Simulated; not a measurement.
**KMgF3: response to strain**

Consider KMgF₃ in the cubic perovskite structure (space group Pm-3m, No. 221; a = 4.0541 Å). Axes: x, y, z lie along the cube axes.

Strains are applied to the cell and any free atomic positions relax.

Calculations: PBE, PAW, 420 eV (spin-orbit coupling left out).

Notes on the quantities. energy relative to the base: free energy F.

| uniaxial strain ε_zz (%) | energy relative to the base (meV/atom) |
|---|---|
| -3 | 5.1 |
| -2.4 | ? |
| -1.2 | 0.8 |
| -0.6 | 0.2 |
| 0 | 0.0 |

Question: Fit ΔE = Aε² + Bε³ (ε in %) to the rows shown and predict the withheld row.

Answer: Least squares on the printed values gives A = 0.549 and B = -0.0060 meV/atom (largest residual 0.0 meV/atom); this predicts 3.2 meV/atom, and the run gives 3.2 meV/atom, in agreement.

No phonon test of stability was made.
